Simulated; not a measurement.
Structure of molten Si24O50Ti (periodic cell): The frame is taken from the liquid, at a set temperature of 3500 K (mean kinetic temperature of the stretch 3852 K), run with the CHGNet potential and a short-range wall. O atoms were pushed apart under 1.9 Å during the dynamics, to hinder bonds among them. The volume is set by the preparation, not predicted. It is a model cell: composition and starting density were chosen by hand, and all elements were melted together. Levels lie close to the Fermi energy in this frame, and no moments were tried. The stretch lasted under a few ps.

```
CELL_PARAMETERS angstrom
     10.40554     0.00000     0.00000
      0.00000    10.40554     0.00000
      0.00000     0.00000    10.40554
ATOMIC_POSITIONS crystal
  Si 0.46303 0.12048 0.47544
  Si 0.32786 0.29890 0.67921
  Si 0.11787 0.90075 0.67431
  Si 0.05271 0.37786 0.15496
  Si 0.29551 0.99250 0.33633
  Si 0.02972 0.64768 0.56257
  Si 0.05680 0.35516 0.64693
  Si 0.06799 0.89908 0.94294
  Si 0.01386 0.08179 0.12959
  Si 0.25725 0.72559 0.33854
  Si 0.54278 0.43742 0.91417
  Si 0.37188 0.99751 0.76635
  Si 0.57405 0.33348 0.30792
  Si 0.62946 0.73230 0.00905
  Si 0.74496 0.32436 0.70474
  Si 0.81838 0.71992 0.25631
  Si 0.37193 0.38019 0.09581
  Si 0.76135 0.55847 0.55087
  Si 0.85455 0.43353 0.30025
  Si 0.08868 0.66603 0.09016
  Si 0.74004 0.04213 0.59904
  Si 0.64417 0.83990 0.72926
  Si 0.35014 0.93138 0.08913
  Si 0.01201 0.06906 0.46725
  O  0.03592 0.91947 0.52664
  O  0.19490 0.67151 0.19309
  O  0.95765 0.97794 0.01503
  O  0.41552 0.33225 0.96281
  O  0.40030 0.44616 0.64826
  O  0.66256 0.66048 0.60208
  O  0.78473 0.82354 0.35715
  O  0.25905 0.95749 0.65365
  O  0.16779 0.07798 0.40602
  O  0.64544 0.58511 0.97833
  O  0.45676 0.78057 0.05309
  O  0.02049 0.22779 0.07020
  O  0.49609 0.34138 0.15582
  O  0.07477 0.19839 0.58018
  O  0.60484 0.07555 0.53563
  O  0.37401 0.69004 0.41923
  O  0.80121 0.56028 0.25570
  O  0.06745 0.72645 0.94942
  O  0.77097 0.91128 0.66813
  O  0.12533 0.72466 0.69255
  O  0.66753 0.35666 0.87212
  O  0.85869 0.47693 0.45626
  O  0.69311 0.42509 0.61537
  O  0.06328 0.51690 0.07216
  O  0.04730 0.46334 0.53732
  O  0.68829 0.77770 0.13802
  O  0.86437 0.05566 0.51420
  O  0.30836 0.84977 0.25058
  O  0.95275 0.08510 0.29643
  O  0.39396 0.16589 0.75965
  O  0.96496 0.73531 0.16635
  O  0.98653 0.37624 0.28300
  O  0.75814 0.16327 0.70073
  O  0.19314 0.36224 0.73548
  O  0.43382 0.51368 0.12066
  O  0.89261 0.67363 0.55524
  O  0.70212 0.82141 0.88445
  O  0.54174 0.19636 0.36065
  O  0.04863 0.96811 0.79838
  O  0.34584 0.04857 0.18211
  O  0.56849 0.46519 0.38190
  O  0.21891 0.35535 0.13195
  O  0.18824 0.89194 0.03515
  O  0.12410 0.73935 0.43092
  O  0.50172 0.87406 0.74080
  O  0.39170 0.24676 0.55626
  O  0.42796 0.98188 0.42958
  O  0.74509 0.33739 0.30357
  O  0.90596 0.38738 0.73111
  O  0.33967 0.01159 0.92256
  Ti 0.49317 0.52659 0.54366
```

Computed with PBE, scalar-relativistic without spin-orbit coupling (plane waves to 420 eV, PAW). Sampling: the zone centre alone; Fermi-Dirac width 0.1 eV; no spin polarisation. One k-point is coarse where levels lie close to the Fermi energy, as here: forces can move by some tenths of an eV/Å on a denser mesh.

Q: What static pressure (without the ions' kinetic part) does the frame have on this sampling and cutoff?

A: -1.27 GPa

Q: Which atoms bear the largest forces, and how large is the r.m.s. force component?

A: O37 (13.74 eV/Å along [0.65, -0.43, 0.63]), Si4 (11.94 eV/Å along [0.67, -0.04, -0.74]), Si6 (11.71 eV/Å along [1.00, -0.01, -0.04]), Si15 (10.65 eV/Å along [0.53, -0.42, 0.74]), Si17 (9.10 eV/Å along [-0.98, 0.20, 0.08]), Si23 (8.45 eV/Å along [-0.06, -0.69, -0.72]), O60 (7.98 eV/Å along [-0.99, 0.07, 0.14]), O70 (7.75 eV/Å along [0.17, -0.43, -0.89]). The r.m.s. component is 3.05 eV/Å.
